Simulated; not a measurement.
## Unnamed-code run on Ca2ZnN2 (I4/mmm, 5 atoms in the cell): self-consistent single point

Computed with HSE06, default PAW files made with PBE (plane waves; the unnamed code).

Input:

Unnamed-code input:
```yaml
# Ca2ZnN2
crystal:
  lattice:
    - [-1.789636, 1.789636, 6.275697]
    - [1.789636, -1.789636, 6.275697]
    - [1.789636, 1.789636, -6.275697]
  atoms:
    - { symbol: Ca, position: [0.662860, 0.662860, 0.000000] }
    - { symbol: Ca, position: [0.337140, 0.337140, 0.000000] }
    - { symbol: Zn, position: [0.000000, 0.000000, 0.000000] }
    - { symbol: N, position: [0.854330, 0.854330, 0.000000] }
    - { symbol: N, position: [0.145670, 0.145670, 0.000000] }
basis:
  ecutwfc: 420.0 eV
kpoints:
  mp_grid:
    grid: [5, 5, 5]
hamiltonian:
  xc: hse06
  pseudopotentials:
    kind: paw
scf:
  occupations:
    method: fixed
output:
  forces: true
  eigenvalues: true
  stress: true
```

Output (repeated stretches shortened):

```
WARN output.stress: scf.convergence.dr2_threshold = 1e-7 eV (the SCF's general default) is looser than the 5e-10 eV advised for a printed stress (1e-10 eV for …
WARN output.stress: scf.exx.energy_threshold = 1e-6 eV is looser than the 5e-8 eV advised for a stress under a hybrid functional (1e-8 eV for each atom of the …
WARN dft: RAYON_NUM_THREADS=1 ignored (pool sized by the plan → 1); use --threads N
basis.fft_grid_basis auto: the FFT boxes are laid along the combinations [[1, 0, 1], [0, 1, 1], [0, 0, 1]] of the cell's own vectors, 3.579, 3.579 and 6.767 Å …
Pseudopotentials: kind: paw
Pseudopotential: Ca, paw, valence charge 10
Pseudopotential: Zn, paw, valence charge 12
Pseudopotential: N, paw, valence charge 5
davidson cushion auto → on  (no smearing: the cushion is to keep the highest requested band from converging to the state above it …
Crystal: 5 atoms, lattice volume = 80.399 Å³
Basis set: ecut = 420 eV, 1565 PW (Γ), FFT grids on a1+a3, a2+a3, a3, exchange–correlation on 48×48×96 points (8 copies of the dense FFT grid, shifted against one another)
Bands: 26, of which v1, the nominal top of the filled ones, is band 21 counted from 1 (20 counted from 0)
Symmetry: 16 space group operations
Space group: I4/mmm (ITA 139), of the structure as read, at distance tolerance 4.3e-5 Å
k-points: 18 of 125
PAW frozen core: Ca, regenerated for the run's functional, and the local potential with it
PAW frozen core: Zn, regenerated for the run's functional, and the local potential with it
PAW frozen core: N, regenerated for the run's functional, and the local potential with it
Initial density: superposition of atomic densities (neutral atoms: chi_scale 0, normalization atom), corrected by the library's trained network
Initial wavefunctions: pseudopotential atomic-orbital guess
Eigensolver: davidson
Functional: x = pbe(κ = 0.804, μ = 0.2195149727645171), c = pbe(β = 0.06672455060314922), warm-up for x = pbe(κ = 0.804, μ = 0.2195149727645171) + 0.25 (exact − pbe) at short range (hse, ω = 0.20786987370883472 Å⁻¹), c = pbe(β = [...]
   [... inner SCF lines left out ...]
SCF 1 stopped early in 3 iterations: F = -7724.264967 eV  dr2 = 6.86e-5
Functional: x = pbe(κ = 0.804, μ = 0.2195149727645171) + 0.25 (exact − pbe) at short range (hse, ω = 0.20786987370883472 Å⁻¹), c = pbe(β = 0.06672455060314922); HSE06 as pw.x's `hse` composes it (authors' and Libxc's form: `xc: wpbeh`)
Exchange kernel: α = 0.2500, screened, ω = 0.2079 Å⁻¹, Wigner–Seitz truncation, v(0) = 1043.7157 eV·Å³, q-mesh 5×5×5, nearest image of the exchange supercell L = 17.90 Å, pair-density grid 24×24×45, without the augmentation charges, whose exchange [...]
SCF 2 stopped early in 7 iterations: F = -7725.238267 eV  dr2 = 6.72e-6
hybrid outer 1: dexx = +2.650e-2 eV, tail = 7.18e-5 eV
Exchange kernel: α = 0.2500, screened, ω = 0.2079 Å⁻¹, Wigner–Seitz truncation, v(0) = 1043.7157 eV·Å³, q-mesh 5×5×5, nearest image of the exchange supercell L = 17.90 Å, pair-density grid 24×24×45, without the augmentation charges, whose exchange [...]
SCF 3 converged in 6 iterations: F = -7725.237989 eV  dr2 = 4.99e-10
hybrid outer 2: dexx = +1.633e-6 eV, tail = 1.99e-8 eV, Δε = 4.52e-3 eV (about 9.03e-5 eV left of the loop's levels), ΔF = 9.86e-3 eV/Å (tail 9.05e-4)
the search or the solves at the SCF's close seem to have found levels that the self-consistency loop had missed (the run counts 1) …
hybrid SCF converged: 2 outer / 13 inner (+3 warm-up), last move |dexx| = 1.63e-6 eV, tail = 1.99e-8 eV
Stability not checked (fock_operator)
Free energy (F): -7725.237989 eV
Frozen-core exchange: fock
Harris-Foulkes:  -7725.237989 eV  (|F-HF|=3.58e-10)
Internal energy: -7725.237989 eV  (E = F + TS)
E sigma→0 (E₀):  -7725.237989 eV
Fermi energy:    7.559610 eV
--- Per-component energies (eV) ---
  E_band       = -280.417099
  E_kinetic    = 947.736719
  E_local      = -3502.504488  (includes V_loc(G=0)·N_el)
  E_nonlocal   = 828.093273
  E_hartree    = 1320.466127
  E_xc         = -427.415236
  E_vxc        = -438.062099  (∫ρ·V_xc dr)
  E_exx        = -125.194950  (= α·E_x^exact, valence–valence)
  E_paw        = -3778.609304  (= ΣΔE_a)
  E_vpaw       = -506.222298  (= ΣTr[D̂ρ^β])
  E_aug_tail   = -0.000216  (compensation charges beyond the density's cutoff)
  E_ewald      = -2988.101837
  E_core_change = 0.291923  (= ΣΔE_core)
  E_smearing   = -0.000000  (= −TS)
  E_closure    = 0.000001  (closes the sum)
  Σ components = -7725.237989   (vs F -7725.237989, Δ=-9.09e-13)
--- Forces (eV/Å), atoms counted from 1 ---
  atom   1  Ca     0.00000000     0.00000000     0.19385500
  atom   2  Ca    -0.00000000    -0.00000000    -0.19385500
  atom   3  Zn     0.00000000    -0.00000000    -0.00000000
  atom   4  N     -0.00000000     0.00000000     0.11909418
  atom   5  N      0.00000000    -0.00000000    -0.11909418
  max |Σ_I F_I| component: 2.78e-17 eV/Å
--- Stress (GPa, compression-positive) ---
       -0.316350      -0.000000       0.000000
       -0.000000      -0.316350      -0.000000
        0.000000       0.000000      -0.110221
  P = ⅓ Tr σ = -0.2476 GPa (-2.476 kbar)
  The stress holds the Pulay correction. Without it, at fixed plane waves, as pw.x and ABINIT print it: P = -0.4581 GPa
--- Band table (eV; the first three rows and the last of 18) ---
  k-point 0: bands = ["-34.7588", "-34.6823", "-14.6479", "-14.3681", "-14.2486", "-14.2486", "-14.0947", "-14.0947", "-7.2423", "-6.2423", "-1.0585", "-0.9912", "-0.9912", "-0.8968", "-0.8361", "2.8406", "5.5327", "6.8313", "6.8313", "7.4308", [...]
  k-point 1: bands = ["-34.7336", "-34.6829", "-14.6280", "-14.4902", "-14.3315", "-14.2333", "-14.1829", "-14.1480", "-6.9118", "-5.9964", "-1.0364", "-1.0199", "-0.9882", "-0.9391", "-0.6768", "3.3353", "5.2409", "5.4742", "6.0864", "6.3530", [...]
  k-point 2: bands = ["-34.6930", "-34.6844", "-14.5581", "-14.4688", "-14.4656", "-14.3973", "-14.2354", "-14.2238", "-6.7901", "-6.0227", "-1.0743", "-1.0634", "-1.0168", "-0.8584", "-0.4727", "4.4367", "5.0109", "5.2905", "5.5982", "6.1789", [...]
  k-point 17: bands = ["-34.7438", "-34.6849", "-14.6127", "-14.5185", "-14.2471", "-14.2226", "-14.1865", "-14.0938", "-6.8404", "-6.2845", "-1.0302", "-1.0278", "-0.9972", "-0.9149", "-0.6058", "2.8562", "4.9427", "5.7739", "6.5043", "6.7074", [...]
```

The run converged, with 16 iterations in all over 3 SCF loops.

The starting cell comes from a database of computed structures (which also holds hypothetical and non-ambient phases and stackings), without a prior relaxation at this level. Its lattice was rescaled by a random factor within 2.5 % of one. The unnamed code's pressure includes its estimate of the finite-basis (Pulay) stress. Another mesh or the band path of this cell gives a smaller gap, so this value is not converged in the mesh.

Cost on one core of a shared machine: roughly 80 s.
